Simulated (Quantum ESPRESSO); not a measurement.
# A self-consistent single point of Ta2O5 (P2/m, 7 atoms in the cell) with Quantum ESPRESSO

Method of the run: PBEsol, GBRV 1.5 ultrasoft (PBESOL) pseudopotentials (plane waves; Quantum ESPRESSO).

Input:

```fortran
&control
    calculation = 'scf'
    prefix = 'Ta2O5'
    outdir = './work'
    pseudo_dir = './'
    verbosity = 'high'
    tprnfor = .true.
    tstress = .true.
/
&system
    ibrav = -12
    A = 3.841410000
    B = 3.862720000
    C = 6.777599705
    cosAC = -0.26837510019
    nat = 7
    ntyp = 2
    ecutwfc = 40
    ecutrho = 320
    occupations = 'smearing'
    smearing = 'fd'
    degauss = 0.0036749
/
&electrons
    conv_thr = 1.0e-11
    mixing_beta = 0.7
/
ATOMIC_SPECIES
Ta   180.9479  ta_pbesol_v1.uspp.F.UPF
O     15.9990  o_pbesol_v1.2.uspp.F.UPF
ATOMIC_POSITIONS crystal
Ta    0.649530000    0.000000000    0.791310000
Ta    0.350470000    0.000000000    0.208690000
O     0.662120000    0.500000000    0.798330000
O     0.337880000    0.500000000    0.201670000
O     0.189760000    0.000000000    0.870620000
O     0.810240000    0.000000000    0.129380000
O     0.500000000    0.000000000    0.500000000
K_POINTS automatic
6 6 3  1 1 1
```

Log, with long lists cut:

```
     G-vector sticks info
     --------------------
     sticks:   dense  smooth     PW     G-vecs:    dense   smooth      PW
     Sum        1353     673    193                63217    22339    3531

     bravais-lattice index     =          -12
     lattice parameter (alat)  =       7.2592  a.u.
     unit-cell volume          =     653.7693 (a.u.)^3
     number of atoms/cell      =            7
     number of atomic types    =            2
     number of electrons       =        56.00
     number of Kohn-Sham states=           34
     kinetic-energy cutoff     =      40.0000  Ry
     charge density cutoff     =     320.0000  Ry
     scf convergence threshold =      1.0E-11
     mixing beta               =       0.7000
     number of iterations used =            8  plain     mixing
     Exchange-correlation= SLA  PW   PSX  PSC
                           (   1   4  10   8   0   0   0)

     crystal axes: (cart. coord. in units of alat)
               a(1) = (   1.000000   0.000000   0.000000 )
               a(2) = (   0.000000   1.005547   0.000000 )
               a(3) = (  -0.473508   0.000000   1.699626 )

     reciprocal axes: (cart. coord. in units 2 pi/alat)
               b(1) = (  1.000000 -0.000000  0.278596 )
               b(2) = (  0.000000  0.994483 -0.000000 )
               b(3) = (  0.000000  0.000000  0.588365 )

     ./ta_pbesol_v1.uspp.F.UPF
     Pseudo is Ultrasoft + core correction, Zval = 13.0
     Using radial grid of  921 points,  7 beta functions with:
     Q(r) pseudized with  6 coefficients,  rinner =    1.300   1.300   1.300
                                                       1.300   1.300   1.300
                                                       1.300

     ./o_pbesol_v1.2.uspp.F.UPF
     Pseudo is Ultrasoft + core correction, Zval =  6.0
     Using radial grid of  737 points,  5 beta functions with:
   [... lines left out ...]
         1        Ta     tau(   1) = (  0.6495300  0.0000000  0.7913100  )
         2        Ta     tau(   2) = (  0.3504700  0.0000000  0.2086900  )
         3        O      tau(   3) = (  0.6621200  0.5000000  0.7983300  )
         4        O      tau(   4) = (  0.3378800  0.5000000  0.2016700  )
         5        O      tau(   5) = (  0.1897600  0.0000000  0.8706200  )
         6        O      tau(   6) = (  0.8102400  0.0000000  0.1293800  )
         7        O      tau(   7) = (  0.5000000  0.0000000  0.5000000  )

     number of k points=    27  Fermi-Dirac smearing, width (Ry)=  0.0037
                       cart. coord. in units 2pi/alat
        k(    1) = (   0.0833333   0.0828736   0.1212771), wk =   0.0740741
        k(    2) = (   0.0833333   0.0828736  -0.2709661), wk =   0.0740741
        k(    3) = (   0.0833333   0.0828736  -0.0748445), wk =   0.0740741
   [... 24 lines left out ...]

     Dense  grid:    63217 G-vectors     FFT dimensions: (  45,  45,  75)

     Smooth grid:    22339 G-vectors     FFT dimensions: (  30,  30,  54)

     Initial potential from superposition of free atoms

     starting charge      55.9980, renormalised to      56.0000

     negative rho (up, down):  1.870E-01 0.000E+00
     Self-consistent Calculation

     iteration #  1     ecut=    40.00 Ry     beta= 0.70
     Davidson diagonalization with overlap

---- Real-time Memory Report at c_bands before calling an iterative solver
           409 MiB given to the printing process from OS
            88 MiB allocation reported by mallinfo(arena+hblkhd)
------------------
     ethr =  1.00E-02,  avg # of iterations =  2.0

     negative rho (up, down):  1.919E-01 0.000E+00

     total energy              =    -443.92151728 Ry
     estimated scf accuracy    <       2.83864317 Ry

     iteration #  2     ecut=    40.00 Ry     beta= 0.70
     Davidson diagonalization with overlap

---- Real-time Memory Report at c_bands before calling an iterative solver
           460 MiB given to the printing process from OS
           122 MiB allocation reported by mallinfo(arena+hblkhd)
------------------
     ethr =  5.07E-03,  avg # of iterations =  4.1

     negative rho (up, down):  1.937E-01 0.000E+00

     total energy              =    -442.91131415 Ry
   [... lines left out ...]
     estimated scf accuracy    <       0.42686071 Ry

   [... 10 blocks of this kind left out ...]

     iteration # 14     ecut=    40.00 Ry     beta= 0.70
     Davidson diagonalization with overlap

---- Real-time Memory Report at c_bands before calling an iterative solver
           473 MiB given to the printing process from OS
           127 MiB allocation reported by mallinfo(arena+hblkhd)
------------------
     ethr =  6.26E-13,  avg # of iterations =  5.0

     negative rho (up, down):  1.958E-01 0.000E+00

     total energy              =    -445.38293369 Ry
     estimated scf accuracy    <          2.2E-10 Ry

     iteration # 15     ecut=    40.00 Ry     beta= 0.70
     Davidson diagonalization with overlap

---- Real-time Memory Report at c_bands before calling an iterative solver
           473 MiB given to the printing process from OS
           127 MiB allocation reported by mallinfo(arena+hblkhd)
------------------
     ethr =  3.90E-13,  avg # of iterations =  2.2

     negative rho (up, down):  1.958E-01 0.000E+00
     End of self-consistent calculation

          k = 0.0833 0.0829 0.1213 (  2803 PWs)   bands (ev):

   -60.7988 -60.7912 -27.5653 -27.4161 -27.3610 -27.3484 -27.2316 -27.2132
   -11.2895 -10.5458 -10.0178  -9.8729  -9.7560   1.2503   1.7463   2.6942
     3.5226   3.9020   4.1804   4.5109   4.6561   4.9983   5.5042   5.6434
     5.7955   5.9303   6.0446   6.1951   9.5992   9.7513  10.1199  10.9744
    11.5115  12.4478

     occupation numbers
     1.0000   1.0000   1.0000   1.0000   1.0000   1.0000   1.0000   1.0000
     1.0000   1.0000   1.0000   1.0000   1.0000   1.0000   1.0000   1.0000
     1.0000   1.0000   1.0000   1.0000   1.0000   1.0000   1.0000   1.0000
     1.0000   1.0000   1.0000   1.0000   0.0000   0.0000   0.0000   0.0000
     0.0000   0.0000

          k = 0.0833 0.0829-0.2710 (  2814 PWs)   bands (ev):

   -60.7988 -60.7912 -27.5129 -27.4360 -27.3989 -27.3456 -27.2291 -27.2156
   -11.1676 -10.5557 -10.1717  -9.8691  -9.7248   0.9726   1.6159   3.3080
     3.6574   4.0562   4.2283   4.2868   4.4190   5.0483   5.5142   5.5772
     5.8855   5.9764   6.0347   6.0896   9.5869   9.6550  10.1965  10.9187
    11.6003  12.2531

     occupation numbers
     1.0000   1.0000   1.0000   1.0000   1.0000   1.0000   1.0000   1.0000
     1.0000   1.0000   1.0000   1.0000   1.0000   1.0000   1.0000   1.0000
     1.0000   1.0000   1.0000   1.0000   1.0000   1.0000   1.0000   1.0000
     1.0000   1.0000   1.0000   1.0000   0.0000   0.0000   0.0000   0.0000
     0.0000   0.0000

   [... 25 blocks of this kind left out ...]

     the Fermi energy is     8.1178 ev

!    total energy              =    -445.38293369 Ry
     estimated scf accuracy    <          2.4E-13 Ry
     smearing contrib. (-TS)   =      -0.00000000 Ry
     internal energy E=F+TS    =    -445.38293369 Ry

     The total energy is F=E-TS. E is the sum of the following terms:
     one-electron contribution =    -195.55672141 Ry
     hartree contribution      =     120.92013854 Ry
     xc contribution           =    -119.96547334 Ry
     ewald contribution        =    -250.78087748 Ry

     convergence has been achieved in  15 iterations

     negative rho (up, down):  1.958E-01 0.000E+00

     Forces acting on atoms (cartesian axes, Ry/au):

     atom    1 type  1   force =    -0.00043190    0.00000000    0.00800088
     atom    2 type  1   force =     0.00043190    0.00000000   -0.00800088
     atom    3 type  2   force =    -0.00060689    0.00000000   -0.00065360
     atom    4 type  2   force =     0.00060689    0.00000000    0.00065360
     atom    5 type  2   force =    -0.00045989    0.00000000    0.00066425
     atom    6 type  2   force =     0.00045989    0.00000000   -0.00066425
     atom    7 type  2   force =     0.00000000    0.00000000    0.00000000

     Total force =     0.011459     Total SCF correction =     0.000000

     negative rho (up, down):  1.958E-01 0.000E+00
          total   stress  (Ry/bohr**3)                   (kbar)     P=       -9.90
  -0.00008017   0.00000000  -0.00000295          -11.79        0.00       -0.43
   0.00000000  -0.00003417   0.00000000            0.00       -5.03        0.00
  -0.00000295   0.00000000  -0.00008763           -0.43        0.00      -12.89

   JOB DONE.
```

The run converged in 15 iterations.

The starting cell comes from a database of computed structures (which also holds hypothetical and non-ambient phases and stackings), without a prior relaxation at this level.

Cost on one core of a shared machine: roughly 2 min.
